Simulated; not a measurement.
The reference is AlAs in the wurtzite structure (space group P6_3mc, No. 186; a = 4.0033 Å, c = 6.5805 Å; a model cell, its experimental status unchecked).

One thing is altered: Ga takes the place of Al on all its sites, then cell and atoms are relaxed.

Levels (PAW, earlier PAW set): PBEsol (420 eV, no spin-orbit coupling); HSE06 (420 eV, no SOC); PBEsol+SOC (420 eV, spin-orbit coupling included).

One geometry, relaxed with PBEsol, under each level:

The valence-band top lists the three highest levels at Γ (Kramers pairs under SOC), from the VBM.

| level | band gap | lowest conduction level above the VBM at special points | valence-band top at Γ | hole mass | pressure |
|---|---|---|---|---|---|
| PBEsol | 0.43 eV | Γ 0.43 eV; L 1.21 eV; M 1.23 eV | 0.00, 0.00, -0.19 eV | – | 0.0 kbar |
| HSE06 | 1.39 eV | Γ 1.39 eV; L 1.96 eV; M 1.95 eV | – | – | – |
| PBEsol+SOC | 0.32 eV | Γ 0.32 eV; L 1.09 eV; M 1.12 eV; A 1.27 eV | 0.00, -0.10, -0.43 eV | 0.80 mₑ along c, 0.044 mₑ across (at Γ) | -0.1 kbar |

Single points use the geometry relaxed with PBEsol. The spin-orbit shifts are approximate. Masses are band curvatures over ±0.01 Å⁻¹ around the edge. No phonon test of stability was made. For GaAs in this form, whether it has been made was not checked. This is not the structure that GaAs has at room temperature and ambient pressure. This is not the structure that AlAs has at room temperature and ambient pressure.
